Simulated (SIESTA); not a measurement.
# Several settings converged on Ge (R-3m, 2 atoms in the cell)

```
CELL_PARAMETERS angstrom
      0.00000     2.84314     2.84314
      2.84314     0.00000     2.84314
      2.84314     2.84314     0.00000
ATOMIC_POSITIONS crystal
  Ge 0.00508 0.00508 0.00508
  Ge 0.25000 0.25000 0.25000
```

Base method: GGA PBE, numerical atomic orbitals DZP, PseudoDojo PBE standard norm-conserving potentials (rewritten from UPF to PSML) (SIESTA).

Base settings: XC.functional = GGA; XC.authors = PBE; potentials = PseudoDojo PBE standard; PAO.BasisSize = DZP; PAO.EnergyShift = 0.01 Ry; MeshCutoff = 400 Ry; kgrid.MonkhorstPack = 3 3 3; OccupationFunction = FD; ElectronicTemperature = 116.05 K; MaxSCFIterations = 150.

**The cutoff of the real-space grid**

The second cell is the first with its lattice scaled by 0.98.

The mesh stays at the base's, so the ladder's end is converged at best in this setting alone.

Only quantities that move along the ladder and can be compared are tabulated.

```tsv
MeshCutoff	free energy less the last step's (meV/atom)	energy of the compressed cell less the first (meV/atom)	pressure (GPa)	largest difference of a force vector from the last step's (eV/Å)
140 Ry (148 Ry used)	-190.13	91.65	9.08	0.068
220 Ry (231 Ry used)	-52.79	78.27	7.57	0.008
240 Ry (263 Ry used)	-36.04	61.52	7.18	0.007
320 Ry (332 Ry used)	-18.04	75.14	7.15	0.003
400 Ry (410 Ry used)	-9.48	74.20	6.97	0.004
540 Ry (591 Ry used)	-2.91	73.56	6.96	0.001
700 Ry (748 Ry used)	-1.17	73.47	6.93	0.001
960 Ry (1050 Ry used)	0.00	73.05	6.85	0.000
```

Coarsest MeshCutoff that holds the forces within 0.005 eV/Å of the last step, with all finer ones: 320 Ry (332 Ry used); the step before is off by 0.007 eV/Å.

The cutoffs used are those of the first cell. At 240 Ry and 960 Ry the compressed cell got fewer grid points than the first, so the energy between the two cells compares unlike grids there. The dip to 61.52 meV/atom at 240 Ry is an artefact of this, and the last step is no safe reference for this energy.

Coarsest MeshCutoff that holds the pressure within 1 GPa of the last step, with all finer ones: 220 Ry (231 Ry used); the step before is off by 2.2 GPa.

**The cutoff for other potential files**

Level: DFT, GGA PBE, numerical atomic orbitals DZP, PseudoDojo PBE stringent norm-conserving potentials (rewritten from UPF to PSML).

In this ladder: pseudopotentials = PseudoDojo PBE stringent.

The second cell is the first with its lattice scaled by 0.98.

The mesh stays at the base's, so the ladder's end is converged at best in this setting alone.

Only quantities that move along the ladder are tabulated; the gap is left out on so coarse a mesh. The cutoffs used are those of the first cell. At 600 Ry the compressed cell got fewer grid points than the first, so the dip in the energy between the two cells there is an artefact of unlike grids.

```tsv
MeshCutoff	free energy less the last step's (meV/atom)	energy of the compressed cell less the first (meV/atom)	pressure (GPa)	largest difference of a force vector from the last step's (eV/Å)
280 Ry (332 Ry used)	-30.41	14.19	-1.32	0.061
400 Ry (410 Ry used)	-10.99	11.06	-1.54	0.010
480 Ry (591 Ry used)	-1.60	9.70	-1.78	0.002
600 Ry (641 Ry used)	-0.46	8.56	-1.86	0.001
800 Ry (923 Ry used)	0.00	9.30	-1.87	0.000
```

Coarsest MeshCutoff that holds the forces within 0.02 eV/Å of the last step, with all finer ones: 400 Ry (410 Ry used); the step before is off by 0.061 eV/Å.

Coarsest MeshCutoff that holds the energy of the compressed cell less the first within 2 meV/atom of the last step, with all finer ones: 400 Ry (410 Ry used); the step before is off by 4.9 meV/atom.

Coarsest MeshCutoff that holds the free energy within 1 meV/atom of the last step, with all finer ones: 600 Ry (641 Ry used); the step before is off by 1.6 meV/atom.

On the base run: the starting cell has typed, rounded lattice constants, without a prior relaxation at this level. Its lattice was rescaled by up to half a per cent. One atom was moved a little off its site on purpose. Values carry the incompleteness of an atom-centred basis. In the base run, with a pressure of about 7 GPa the cell is away from its equilibrium volume at this level. Without a gap this mesh is coarse (it stands for a supercell whose shortest vector is 12 Å).

Left out of this page: 2 runs of the series unsound by tests on forces, stress, charge or solver warnings; 6 runs of the series outside the window shown, repeating another row's setting, or not comparable.
